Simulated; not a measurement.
Base system: Pb in the fcc (Cu type) structure (space group Fm-3m, No. 225; a = 5.0339 Å). Axes: x, y, z lie along the cube axes.

All numbers come from an electronic-structure code, PBE, PAW, cutoff 420 eV, scalar-relativistic without spin-orbit coupling.

For the base:

* **Shortest interatomic distance**: 3.560 Å
* **Pressure**: 0.0 GPa
* **Band gap**: zero

Modification: the cell is compressed by 2.18 % along z with no lateral relaxation; the atoms relax in the strained cell.

Problem. How does this affect the shortest interatomic distance?

Solution. The shortest interatomic distance drops by 0.039 Å to 3.521 Å.

Problem. How does this affect the energy relative to the base?

Solution. The energy increases by 2.5 meV/atom.

Problem. What does the calculation give for the pressure after the change?

Solution. The pressure (mean of the normal stresses, compression positive) goes from zero to 1.0 GPa.

Problem. How does this affect the band gap?

Solution. The band gap stays zero.

Without a gap, meshes like the base's 16×16×16 leave anisotropic stresses uncertain by several tenths of a GPa, and small strain energies with them. Whether these cells are dynamically stable was not tested.
